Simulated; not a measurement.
Ca(OH)2 (P-3m1, No. 164), treated with PBE (PAW).

Settings: plane-wave cutoff 500 eV, scalar-relativistic PAW data made under PBE.

Computed at the level's own relaxed cell.

### Question
Predict the equilibrium volume per atom, equilibrium lattice constant a and lattice parameter c.

### Answer

* **equilibrium volume per atom**: 11.39 Å³/atom
* **equilibrium lattice constant a**: 3.624 Å
* **lattice parameter c**: 5.006 Å

Note: the relaxation could not lower the start's symmetry, so the cell can be a saddle point above a distorted one.

The result took very roughly 19 core-seconds.

The program is an electronic-structure code.
